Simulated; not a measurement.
Consider PtS2 in the CdI2 type structure (space group P-3m1, No. 164; a = 3.560 Å, c = 4.382 Å; layered; relaxed with 0.1 eV smearing). At this level the layers collapse towards each other: c is much shorter than in real PtS2, a semiconductor, and the cell has no gap. The response to load along z is that of this collapsed cell. Axes: x lies along a and z along c of the hexagonal cell.

Calculations: unnamed code, PBEsol-D3(BJ), PAW, cutoff 420 eV, no SOC, earlier PAW set.

For the base:

```
Property            Value
---------------  --------
Volume per atom  16.03 Å³
```

Modification: uniaxial stress, 2 GPa compression along z, with the cell and atoms free to relax against it.

Task: Estimate the effect on the volume per atom.

Result: The volume per atom decreases by 0.275 Å³ to 15.75 Å³.

Load acts through the strain it causes; cell and atoms are relaxed under it. Stability under load was not tested beyond the relaxation. The final runs are not spin-polarised.
